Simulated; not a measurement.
**MoTe2, response to strain**

The parent structure is MoTe2 in the 2H-MoS2 type structure (space group P6_3/mmc, No. 194; a = 3.497 Å, c = 13.696 Å; layered, stacked along the Cartesian z axis). Axes: x lies along a and z along c of the hexagonal cell.

Strains are applied to the cell and any free atomic positions relax.

Method: PBE-D3(BJ)/PAW, scalar-relativistic without spin-orbit coupling.

Notes on the quantities. energy relative to the base: free energy F.

```csv
variant,energy relative to the base,largest internal atomic displacement,smallest direct gap,width of the top valence band
base,0 meV/atom,–,1.03 eV,1.03 eV
isotropic strain −2.54 %,+25 meV/atom,0.067 Å,0.68 eV,1.15 eV
isotropic strain −1.26 %,+5.8 meV/atom,0.034 Å,0.86 eV,1.05 eV
isotropic strain −0.62 %,+1.4 meV/atom,0.017 Å,0.95 eV,1.06 eV
tensor shear ε_yz = −0.45 %,+0.2 meV/atom,0.015 Å,1.03 eV,–
```

Spin-orbit coupling, missing from the scalar runs, can matter with Te. Stability against distortions was not tested. The D3 term's C6 switches between coordination references near this geometry, which can add small steps to energies.
